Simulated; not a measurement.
This concerns the energy of the reaction as written. Reaction: 10 Ge (diamond) + 2 CH4 (gas) → cell A + H2 (gas). The sign is products less reactants.

Cell A: a slab of Ge (diamond, Fd-3m) cut along (111), 18 atoms, hexagonal cell of 4.07 Å (14.4 Å²), symmetry P3m1, 18.8 Å thick under 16 Å of vacuum, in-plane vectors held at the crystal's; planes from bottom to top: CH3 | Ge × 10 | CH3; added, foreign or displaced atoms, above the top plane and below the bottom plane: CH3 bound through C to 1 Ge at 2.00 Å; CH3 bound through C to 1 Ge at 2.01 Å; spin state with PBE: run without spin, k-point mesh 9×9×1.
```
CELL_PARAMETERS angstrom
      4.07419     0.00000     0.00000
      2.03709     3.52835     0.00000
      0.00000     0.00000    34.88687
ATOMIC_POSITIONS crystal
  Ge 0.00000 0.00000 0.41692
  Ge 0.66667 0.66667 0.51204
  Ge 0.00000 0.00000 0.70153
  Ge 0.33333 0.33333 0.32207
  Ge 0.33333 0.33333 0.60715
  Ge 0.66667 0.66667 0.29850
  Ge 0.00000 0.00000 0.48830
  Ge 0.66667 0.66667 0.58342
  Ge 0.33333 0.33333 0.39317
  Ge 0.33333 0.33333 0.67827
  C  0.00000 0.00000 0.75895
  C  0.66667 0.66667 0.24075
  H  0.29155 0.85423 0.76974
  H  0.85423 0.29155 0.76974
  H  0.85423 0.85423 0.76974
  H  0.52112 0.95775 0.22990
  H  0.95775 0.52112 0.22990
  H  0.52112 0.52112 0.22990
```

Reference: Ge (diamond, Fd-3m), 2 atoms in the cell, a perfect crystal on lattice vectors that match the other cells', k-point mesh 9×9×9 on the run's own vectors.

Reference: an isolated H2 molecule (singlet) in a box of 11 × 11 × 13 Å.

Reference: an isolated CH4 molecule (singlet) in a box of 12 × 12 × 13 Å.

All numbers come from an electronic-structure code, plane waves with PAW, its PAW set soft_1, cutoff 420 eV, 500 eV for r2SCAN. The structures are at rest with PBE, within the held lattices; other levels are single points on them. HSE06 runs on coarser k-point meshes, mended by the PBE difference between the two meshes. Neutral cells; Fermi-Dirac smearing of at most 0.05 eV in the solids, energies taken to zero width. The lattices are those relaxed with PBE, so at other levels the solids can be strained, which adds to the spread. A dispersion term (D3(BJ), or D4 for r2SCAN) was computed beside these levels and is taken off wherever the name lacks it. Static lattices, no vibrational contributions. Cells are local rest points, mostly with their start's symmetry. Values are for these cell sizes. The state moves with the level: A is free of partly filled levels with r2SCAN but metallic or partly filled with PBE. The state moves with the level: A is free of partly filled levels with HSE06 but metallic or partly filled with PBE. Cell A has symmetry P3m1 and got no random move, so less symmetric positions, which may lie lower, weren't tried. Its top CH3 is staggered against the Ge–Ge bonds beneath it, but its bottom CH3 is eclipsed and held so by symmetry; turning that one to staggered should lower the energy somewhat.

**Question.** Give the value at the level r2SCAN.

**Answer.** 1.50 eV, for 10 Ge (diamond) + 2 CH4 (gas) → cell A + H2 (gas).

**Question.** List the value at the remaining levels and say how far they part.

**Answer.** 
```csv
Functional,value (eV),less r2SCAN
PBE,1.58,0.08
HSE06,1.60,0.10
```

The levels span 0.10 eV, from r2SCAN (1.50) to HSE06 (1.60).
